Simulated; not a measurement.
Base system: CoAs3 (space group Im-3, No. 204; a = 8.1506 Å; non-magnetic). Axes: x, y, z lie along the cube axes.

Calculations: PBEsol/PAW, without spin-orbit coupling.

Before the change:

- Volume per atom: 16.92 Å³
- Pressure: 0.0 GPa

It is then changed as follows: biaxial strain −1.27 %, plane normal [110], relaxed out of plane (Cartesian); in-plane vectors clamped, the third vector and the atoms free.

Q: How does this affect the volume per atom, energy relative to the base and pressure?

A: The volume per atom decreases by 0.31 Å³ (16.92 Å³ → 16.61 Å³); the energy rises by 4.9 meV/atom; the pressure (mean of the normal stresses, compression positive) goes from zero to 2.5 GPa.

Whether these cells are dynamically stable was not tested. Seeded moments were not kept for the base. The final runs are not spin-polarised. Gaps under 0.05 eV, about the width of the smearing, are given as zero.
